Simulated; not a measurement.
Consider SnTe in the rock salt structure (space group Fm-3m, No. 225; a = 6.3702 Å).

Method: r2SCAN, PAW, cutoff 500 eV, scalar-relativistic without spin-orbit coupling.

Before the change:

The electron mass comes out as 0.065 mₑ along k, 0.14 mₑ across (at L).

Modification: the cell is scaled by 1.0532 in all directions, atoms relaxed at fixed cell.

Q: How does this affect the electron mass?

A: The electron mass goes from 0.065 mₑ along k, 0.14 mₑ across (at L) to 0.20 mₑ along k, 0.13 mₑ across (at L).

Q: Predict the new energy relative to the base.

A: The energy grows by 95 meV/atom.

Spin-orbit coupling, missing from these runs, strongly changes the band edges of SnTe at L, so the real masses can differ much from these. The levels and masses belong to the bands next to the band gap. The base cell is relaxed; only the scaled cell is strained. Masses are band curvatures over ±0.01 Å⁻¹ around the edge. Along k means along the line from Γ to the band edge. Stability against distortions was not tested.
